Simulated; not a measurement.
Consider the formation energy of TiN (rock salt, Fm-3m) from the elements. Reaction: Ti (hcp) + 1/2 N2 (gas) → TiN (rock salt). A negative value means that the right-hand side lies lower. The value is per atom of the solid.

TiN (rock salt, Fm-3m), 2 atoms in the cell; metallic (partly filled levels) with PBE; spin state with PBE: run without spin. Conventional cell: a = b = c = 4.2470 Å, α = β = γ = 90.00°.

Method: PAW, neutral cells at 0 K with nuclei at rest, on structures from PBE. The program runs with its default PAW set. Other levels take these structures. The lattices are those relaxed with PBE, so at other levels the solids can be strained, which adds to the spread. A dispersion term (D3(BJ), or D4 for r2SCAN) was computed beside these levels and is taken off wherever the name lacks it.

Measured enthalpy at 298 K, from tabulated formation enthalpies: -1.75 eV/atom (as tabulated in arXiv:2310.18187, where sources disagree). It holds thermal and zero-point parts that the computed values lack, which would shift all levels alike, taken here as about 0.04 eV/atom at most.

### Question
Give the error of each level (PBE, LDA, PBEsol, RPBE, r2SCAN) against measurement.

### Answer
```csv
Functional,computed (eV/atom),computed less measured
PBE,-1.71,0.04
PBEsol,-1.92,-0.17
r2SCAN,-1.95,-0.20
RPBE,-1.52,0.23
LDA,-2.15,-0.40
```

PBE comes closest here; LDA misses by 0.40 eV/atom.
